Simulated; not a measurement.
Start of a relaxation of (BeS)6/(ZnO)6 zinc blende (001) superlattice on BeS (ZnO held in this type, which need not be the stable form):

```xyz
24
Lattice="3.4479 0.0000 0.0000 0.0000 3.4479 0.0000 0.0000 0.0000 28.0306" Properties=species:S:1:pos:R:3 pbc="T T T"
Be     0.0000     0.0000     0.0000
S      1.7240     0.0000     1.2190
Be     1.7240     1.7240     2.4380
S      0.0000     1.7240     3.6570
Be     0.0000     0.0000     4.8760
S      1.7240     0.0000     6.0950
Be     1.7240     1.7240     7.3140
S      0.0000     1.7240     8.5330
Be     0.0000     0.0000     9.7520
S      1.7240     0.0000    10.9710
Be     1.7240     1.7240    12.1900
S      0.0000     1.7240    13.4090
Zn     0.0000     0.0000    14.5770
O      1.7240     0.0000    15.6938
Zn     1.7240     1.7240    16.8107
O      0.0000     1.7240    17.9276
Zn     0.0000     0.0000    19.0445
O      1.7240     0.0000    20.1614
Zn     1.7240     1.7240    21.2782
O      0.0000     1.7240    22.3951
Zn     0.0000     0.0000    23.5120
O      1.7240     0.0000    24.6289
Zn     1.7240     1.7240    25.7458
O      0.0000     1.7240    26.8626
```

Method: PBE (plane waves to 420 eV, PAW). Spin–orbit coupling is left out. Its k-point mesh 7×7×1, Fermi–Dirac width 0.01 eV.

Held fixed: cell quantities a, b, angles; free forces relaxed under 0.02 eV/Å.

Q: What does it relax into, and how much energy is released?

A: The energy falls by 1.222 eV, and the end has space group Pmm2, which the start had and the run cannot lower.

```xyz
24
Lattice="3.4479 0.0000 0.0000 0.0000 3.4479 0.0000 0.0000 0.0000 27.2276" Properties=species:S:1:pos:R:3 pbc="T T T"
Be     0.0000     0.0000    -0.3790
S      1.7240     0.0000     0.8300
Be     1.7240     1.7240     2.0384
S      0.0000     1.7240     3.2583
Be     0.0000     0.0000     4.4777
S      1.7240     0.0000     5.6964
Be     1.7240     1.7240     6.9154
S      0.0000     1.7240     8.1343
Be     0.0000     0.0000     9.3531
S      1.7240     0.0000    10.5724
Be     1.7240     1.7240    11.7970
S      0.0000     1.7240    12.9915
Zn     0.0000     0.0000    14.5147
O      1.7240     0.0000    15.5954
Zn     1.7240     1.7240    16.6520
O      0.0000     1.7240    17.7011
Zn     0.0000     0.0000    18.7545
O      1.7240     0.0000    19.8063
Zn     1.7240     1.7240    20.8586
O      0.0000     1.7240    21.9113
Zn     0.0000     0.0000    22.9619
O      1.7240     0.0000    24.0189
Zn     1.7240     1.7240    25.0766
O      0.0000     1.7240    26.1274
```
